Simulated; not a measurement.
Starting structure for the (211) surface of rock-salt NbC in its 1x1 cell (cut with top plane C + Nb, bottom plane C + Nb), outermost plane spacing 0.92 Å in the ideal cut.

```xyz
24
Lattice="3.1715 0.0000 0.0000 0.0000 7.7686 0.0000 0.0000 0.0000 26.5000" Properties=species:S:1:pos:R:3 pbc="T T T"
C      1.5858     6.4739     8.2145
Nb     1.5858     2.5895     8.2145
C      0.0000     1.2948     9.1301
Nb     0.0000     5.1791     9.1301
C      1.5858     3.8843    10.0456
Nb     1.5858     0.0000    10.0456
C      0.0000     6.4739    10.9611
Nb     0.0000     2.5895    10.9611
C      1.5858     1.2948    11.8767
Nb     1.5858     5.1791    11.8767
C      0.0000     3.8843    12.7922
Nb     0.0000     0.0000    12.7922
C      1.5858     6.4739    13.7078
Nb     1.5858     2.5895    13.7078
C      0.0000     1.2948    14.6233
Nb     0.0000     5.1791    14.6233
C      1.5858     3.8843    15.5389
Nb     1.5858     0.0000    15.5389
C      0.0000     6.4739    16.4544
Nb     0.0000     2.5895    16.4544
C      1.5858     1.2948    17.3699
Nb     1.5858     5.1791    17.3699
C      0.0000     3.8843    18.2855
Nb     0.0000     0.0000    18.2855
```

These are PBE (plane waves to 420 eV, PAW) values and carry that method's errors.

Slab: 24 atoms, C12Nb12, 10.1 Å thick at the start (thin: gaps and levels are the slab's own); k 12x5x1, smearing 0.1 eV, dipole-corrected; all atoms relaxed; held to the start's symmetry, so lower structures may exist; no spin, no spin-orbit, no U.

Q: Which atoms move most when this structure relaxes, how far, and what energy is gained?

A: the energy falls by 2.46 eV. Moves over a fifth of the largest (Å, atoms counted from 1):

```json
[
 {"atom": "Nb2", "Δx": "0.00", "Δy": "0.00", "Δz": "0.24"},
 {"atom": "Nb24", "Δx": "0.00", "Δy": "0.00", "Δz": "-0.24"},
 {"atom": "C1", "Δx": "0.00", "Δy": "-0.08", "Δz": "0.17"},
 {"atom": "C23", "Δx": "0.00", "Δy": "0.08", "Δz": "-0.17"},
 {"atom": "Nb4", "Δx": "0.00", "Δy": "0.15", "Δz": "0.01"},
 {"atom": "Nb22", "Δx": "0.00", "Δy": "-0.15", "Δz": "-0.01"},
 {"atom": "C3", "Δx": "0.00", "Δy": "0.08", "Δz": "-0.07"},
 {"atom": "C21", "Δx": "0.00", "Δy": "-0.08", "Δz": "0.07"},
 {"atom": "Nb6", "Δx": "0.00", "Δy": "0.01", "Δz": "-0.09"},
 {"atom": "Nb20", "Δx": "0.00", "Δy": "-0.01", "Δz": "0.09"},
 {"atom": "Nb8", "Δx": "0.00", "Δy": "0.00", "Δz": "0.08"},
 {"atom": "Nb18", "Δx": "0.00", "Δy": "0.00", "Δz": "-0.08"},
 {"atom": "Nb12", "Δx": "0.00", "Δy": "0.01", "Δz": "-0.05"},
 {"atom": "Nb14", "Δx": "0.00", "Δy": "-0.01", "Δz": "0.05"}
]
```

Path of the relaxation:

| step | E − E_final (eV) | largest force component (eV/Å) |
|---|---|---|
| 1 | 2.457 | 3.604 |
| 2 | 0.382 | 1.369 |
| 3 | 0.059 | 0.332 |
| 4 | 0.010 | 0.138 |
| 5 | 0.001 | 0.067 |
| 6 | 0.000 | 0.020 |
| 7 | 0.000 | 0.007 |
